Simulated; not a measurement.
Subject: the energy change from cell B to cell A (4 Br replaced by I, in a slab cell with four atoms a plane). Reaction: cell B + 4 I (Cmce) → cell A + 4 Br (Cmce). A negative value means that the right-hand side lies lower.

Cell A: a slab of Si (diamond, Fd-3m) cut along (100), 36 atoms, square cell of 7.67 Å (58.8 Å²), symmetry Pmm2 within 0.02 Å, 10.0 Å thick under 16 Å of vacuum, in-plane vectors held at the crystal's; planes from bottom to top: H8 | Si4 × 6 | I4, its two faces unlike (dipole correction applied); added, foreign or displaced atoms, above the top plane and below the bottom plane: two times Si2I2 bound through Si to 2 Si at 2.34 Å; eight times H bound to 1 Si at 1.48 Å; spin state with PBE: run without spin, k-point mesh 3×3×1.
```
H2ISi6
1.0
    7.66708     0.00000     0.00000
    0.00000     7.66708     0.00000
    0.00000     0.00000    25.79471
Si H I
24 8 4
Direct
  0.00000   0.99064   0.34534
  0.00000   0.50936   0.34534
  0.50000   0.99064   0.34534
  0.50000   0.50936   0.34534
  0.25000   0.99005   0.39715
  0.25000   0.50995   0.39715
  0.75000   0.99005   0.39715
  0.75000   0.50995   0.39715
  0.25000   0.25000   0.44483
  0.25000   0.75000   0.45401
  0.75000   0.25000   0.44483
  0.75000   0.75000   0.45401
  0.00000   0.25000   0.49630
  0.00000   0.75000   0.50720
  0.50000   0.25000   0.49630
  0.50000   0.75000   0.50720
  0.00000   0.01266   0.55414
  0.00000   0.48734   0.55414
  0.50000   0.01266   0.55414
  0.50000   0.48734   0.55414
  0.25000   0.09315   0.60052
  0.25000   0.40685   0.60052
  0.75000   0.09315   0.60052
  0.75000   0.40685   0.60052
  0.00000   0.15299   0.31459
  0.00000   0.85603   0.30439
  0.00000   0.64397   0.30439
  0.00000   0.34701   0.31459
  0.50000   0.15299   0.31459
  0.50000   0.85603   0.30439
  0.50000   0.64397   0.30439
  0.50000   0.34701   0.31459
  0.25000   0.99773   0.69091
  0.25000   0.50227   0.69091
  0.75000   0.99773   0.69091
  0.75000   0.50227   0.69091
```

Cell B: a slab of Si (diamond, Fd-3m) cut along (100), 36 atoms, square cell of 7.67 Å (58.8 Å²), symmetry Pmm2 within 0.02 Å, 9.8 Å thick under 16 Å of vacuum, in-plane vectors held at the crystal's; planes from bottom to top: H8 | Si4 × 6 | Br4, its two faces unlike (dipole correction applied); added, foreign or displaced atoms, above the top plane and below the bottom plane: two times Si2Br2 bound through Si to 2 Si at 2.34 Å; eight times H bound to 1 Si at 1.48 Å; spin state with PBE: run without spin, k-point mesh 3×3×1.
```
BrH2Si6
1.0
    7.66708     0.00000     0.00000
    0.00000     7.66708     0.00000
    0.00000     0.00000    25.61649
Si H Br
24 8 4
Direct
  0.00000   0.99061   0.34788
  0.00000   0.50939   0.34788
  0.50000   0.99061   0.34788
  0.50000   0.50939   0.34788
  0.25000   0.98988   0.40004
  0.25000   0.51012   0.40004
  0.75000   0.98988   0.40004
  0.75000   0.51012   0.40004
  0.25000   0.25000   0.44799
  0.25000   0.75000   0.45734
  0.75000   0.25000   0.44799
  0.75000   0.75000   0.45734
  0.00000   0.25000   0.49984
  0.00000   0.75000   0.51093
  0.50000   0.25000   0.49984
  0.50000   0.75000   0.51093
  0.00000   0.01288   0.55820
  0.00000   0.48712   0.55820
  0.50000   0.01288   0.55820
  0.50000   0.48712   0.55820
  0.25000   0.09300   0.60513
  0.25000   0.40700   0.60513
  0.75000   0.09300   0.60513
  0.75000   0.40700   0.60513
  0.00000   0.15304   0.31696
  0.00000   0.85612   0.30661
  0.00000   0.64388   0.30661
  0.00000   0.34696   0.31696
  0.50000   0.15304   0.31696
  0.50000   0.85612   0.30661
  0.50000   0.64388   0.30661
  0.50000   0.34696   0.31696
  0.25000   0.99684   0.68732
  0.25000   0.50316   0.68732
  0.75000   0.99684   0.68732
  0.75000   0.50316   0.68732
```

Reference: Br (Cmce), 4 atoms in the cell, k-point mesh 10×10×4 on the run's own vectors. Conventional cell: a = 6.981 Å, b = 4.147 Å, c = 8.579 Å, α = β = γ = 90.00°.

Reference: I (Cmce), 4 atoms in the cell, k-point mesh 10×10×4 on the run's own vectors. Conventional cell: a = 7.3477 Å, b = 4.4864 Å, c = 9.6503 Å, α = 90.00°, β = 90.00°, γ = 90.00°.

Plane-wave PAW calculations with the program, its default PAW set, cutoff 420 eV, 500 eV for r2SCAN. The structures are at rest with PBE+D3(BJ), within the held lattices; other levels are single points on them. HSE06 runs on coarser k-point meshes, mended by the PBE difference between the two meshes. Neutral cells; Fermi-Dirac smearing of at most 0.05 eV in the solids, energies taken to zero width. The lattices are those relaxed with PBE+D3(BJ), so at other levels the solids can be strained, which adds to the spread. Larger cells are relaxed from a start prepared with the learned potential CHGNet, on a coarser mesh till forces fall under 0.03 eV/Å, which some starts already meet. A dispersion term (D3(BJ), or D4 for r2SCAN) was computed beside these levels and is taken off wherever the name lacks it. The PAW files were made for PBE and serve at the other functionals too. Space groups of crystals are read within 0.01 Å. Nuclei at rest; no vibrational terms. Cells are local rest points, mostly with their start's symmetry. The runs are scalar-relativistic, without spin-orbit coupling. No correction for cell size. Cell A has symmetry Pmm2 within 0.02 Å and got no random move, so less symmetric positions, which may lie lower, weren't tried. Cell B has symmetry Pmm2 within 0.02 Å and got no random move, so less symmetric positions, which may lie lower, weren't tried.

Task: What value does r2SCAN+D4 give?

Result: 2.66 eV, for cell B + 4 I (Cmce) → cell A + 4 Br (Cmce).

Task: What do the other levels give, and how wide is the spread?

Result: 
```json
[
 {"Functional": "PBE", "value (eV)": "2.53", "less r2SCAN+D4": "-0.13"},
 {"Functional": "PBE+D3(BJ)", "value (eV)": "2.50", "less r2SCAN+D4": "-0.16"},
 {"Functional": "r2SCAN", "value (eV)": "2.68", "less r2SCAN+D4": "0.02"},
 {"Functional": "HSE06", "value (eV)": "2.62", "less r2SCAN+D4": "-0.04"}
]
```

The levels shown span 0.18 eV, from PBE+D3(BJ) (2.50) to r2SCAN (2.68).
